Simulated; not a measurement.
Co on the 1x1 (0001) surface of hcp Co, ferromagnetic, one in a 2x2 cell, started at the site 'hollow Co-Co-Co'

All values below come from PBE (plane waves to 420 eV, PAW).

Set-up: 17 atoms, 6.0 Å thick at the start under the adsorbate (thin: gaps and levels are the slab's own); mesh 7x7x1; 0.1 eV smearing; dipole correction on; 8 atoms held, the rest relaxed; start symmetry kept, larger cells not searched; spin-polarised, no spin-orbit, no U, no dispersion correction. At the end it is bonded to 3 Co. In PBE this state lies 0.10 eV over the lowest of the starts that converged ('bridge Co-Co (span 2.5 Å)').

The adsorption energy against an atom of hcp Co, ferromagnetic comes out as 1.27 eV and the work function of the top face is 3.55 eV. The change of the work function is -1.43 eV and the change of the step from the bottom to the top vacuum level, against the clean slab is -1.41 eV. The energy released by relaxation comes out as 0.62 eV, the height of the binding atom over the mean of the host atoms within 0.3 Å of the top one comes out as 169.6 pm and the magnetic moment of the cell comes out as 28.88 μB. The nearest host atoms of the binding atom comes out as Co at 2.26 Å, Co at 2.26 Å, Co at 2.26 Å and the largest move of a host atom comes out as 0.07 Å. The cost is about 22 core-minutes (a rough figure).

A negative adsorption energy means that the adsorbate is more stable on the surface than in its reference.
